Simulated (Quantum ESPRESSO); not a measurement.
**σyy against uniaxial strain in antifluorite Mg2Ge (space group 225): C12 (Quantum ESPRESSO, PBE)**

```
Mg2Ge
1.0
    0.00000     3.20994     3.20994
    3.16179     0.00000     3.20994
    3.16179     3.20994     0.00000
Mg Ge
2 1
Direct
  0.25000   0.25000   0.25000
  0.75000   0.75000   0.75000
  0.00000   0.00000   0.00000
```

Method of the run: PBE, GBRV 1.5 ultrasoft (PBE) pseudopotentials (plane waves; Quantum ESPRESSO 7.5). Settings: ecutwfc = 65 Ry; ecutrho = 325 Ry; occupations = smearing; smearing = fermi-dirac; degauss = 0.000734986 Ry; potentials = {Mg: mg_pbe_v1.4.uspp.F.UPF, Ge: ge_pbe_v1.4.uspp.F.UPF}; K_POINTS = automatic 10 10 10 0 0 0; conv_thr = 1e-10 Ry; mixing_beta = 0.4. The cell above is the first row's. The rows stretch one cube axis (x) by the strain ε and hold the other two. Stress is positive in tension. In all rows fractional positions and the k mesh are held.

```csv
ε (%),σyy (GPa)
-1.5,-0.304
-1.0,-0.188
-0.5,-0.077
0.0,0.028
0.5,0.133
1.0,0.229
1.5,0.320
2.0,?
```

Taking a parabola for σyy over the 7 complete rows: Least squares gives σyy = 0.0297 + 0.20829·ε - 0.00952·ε². Residuals (row less fit): 0.0002, 0.0001, -0.0002, -0.0017, 0.0015, 0.0005, -0.0007; standard error 0.0012 (degrees of freedom: 4). The slope at ε = 0, 0.20829 GPa per cent, gives C12 ≈ 100 × 0.20829 = 21 GPa, for the static lattice.

Task: What does the fit predict for σyy at ε = 2.0, and how far is the calculated value from it?

Result: σyy = 0.0297 + 0.20829 × 2.0 - 0.00952 × 2.0² = 0.4082 GPa. The calculation gives 0.407 GPa, 0.0012 GPa below the prediction (0.2 % of the range of σyy in the table). The row lies outside the fitted rows, so this is an extrapolation. From the scatter of the fitted rows alone, a prediction at this place has a standard error of 0.0023 GPa, so the miss is 0.5 times that.

Carrying the step between the two nearest rows on in a straight line would have given 0.411, off by 0.004; series whose last step already gives the withheld value aren't shown. The reference cell has the volume at which an earlier scan in this program and functional put its minimum by a fit. The runs keep the symmetry of the cell, so they don't test it for distortions. The unstrained cell stands at a pressure of -0.03 GPa, and the constants belong to that pressure. By symmetry this strain leaves no force on the atoms; the largest in the rows is 0.000 eV/Å. Cutoffs and mesh are single choices, not tested for convergence of this quantity. Series with a scatter that would blur these digits, or in which a gap closes, are not shown. Strain series were run only where this level's volume lies within 10 % of a first guess from the measured size.
